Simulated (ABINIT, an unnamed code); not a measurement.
An ABINIT input for a self-consistent single point of Ti₃Al₅ (Pmmm, 8 atoms in the cell) (DFT, PBEsol, plane waves, norm-conserving pseudopotentials (PseudoDojo nc-sr-04 PBEsol standard)):

```
# Ti3Al5, PseudoDojo nc-sr-04 PBEsol standard
pp_dirpath "./"
pseudos "Ti.upf, Al.upf"
acell 3*1.0 Angstrom
rprim
         3.9115430000    0.0000000000    0.0000000000
         0.0000000000    4.0247780000    0.0000000000
         0.0000000000    0.0000000000    8.1051150000
natom 8
ntypat 2
znucl 22 13
typat 1 1 1 2 2 2 2 2
xred
         0.0000000000    0.5000000000    0.2650700000
         0.0000000000    0.5000000000    0.7349300000
         0.5000000000    0.5000000000    0.0000000000
         0.0000000000    0.0000000000    0.0000000000
         0.0000000000    0.0000000000    0.5000000000
         0.5000000000    0.5000000000    0.5000000000
         0.5000000000    0.0000000000    0.2422300000
         0.5000000000    0.0000000000    0.7577700000
ecut 1143 eV
ixc -116133
occopt 3
tsmear 0.00367493
nband 34
kptopt 1
ngkpt 6 6 3
nshiftk 1
shiftk 0 0 0
nstep 50
toldfe 1.0e-09
prtwf 0
prtden 0
```

Problem. Give the unnamed-code input for the same structure, mesh, smearing and functional.

Solution. This is the input that was run; spellings and numerical settings could be chosen otherwise.

Unnamed-code input:
```yaml
# Ti3Al5
crystal:
  lattice:
    - [3.91154300, 0.00000000, 0.00000000]
    - [0.00000000, 4.02477800, 0.00000000]
    - [0.00000000, 0.00000000, 8.10511500]
  atoms:
    - { symbol: Ti, position: [0.00000000, 0.50000000, 0.26507000] }
    - { symbol: Ti, position: [0.00000000, 0.50000000, 0.73493000] }
    - { symbol: Ti, position: [0.50000000, 0.50000000, 0.00000000] }
    - { symbol: Al, position: [0.00000000, 0.00000000, 0.00000000] }
    - { symbol: Al, position: [0.00000000, 0.00000000, 0.50000000] }
    - { symbol: Al, position: [0.50000000, 0.50000000, 0.50000000] }
    - { symbol: Al, position: [0.50000000, 0.00000000, 0.24223000] }
    - { symbol: Al, position: [0.50000000, 0.00000000, 0.75777000] }
kpoints:
  mp_grid:
    grid: [6, 6, 3]
hamiltonian:
  xc: pbesol
  pseudopotentials:
    paw: { folder: ./paw }
    kind: paw
scf:
  occupations:
    method: fermi_dirac
    width: 0.1 eV
output:
  forces: true
  eigenvalues: true
  stress: true
```

Basis settings and potentials, where a program has them, do not carry over. This input uses DFT, PBEsol, plane waves, PAW files made with PBE.

The starting cell comes from a database of computed structures (which also holds hypothetical and non-ambient phases and stackings), without a prior relaxation at this level. Its lattice was rescaled by a random factor within 2.5 % of one.
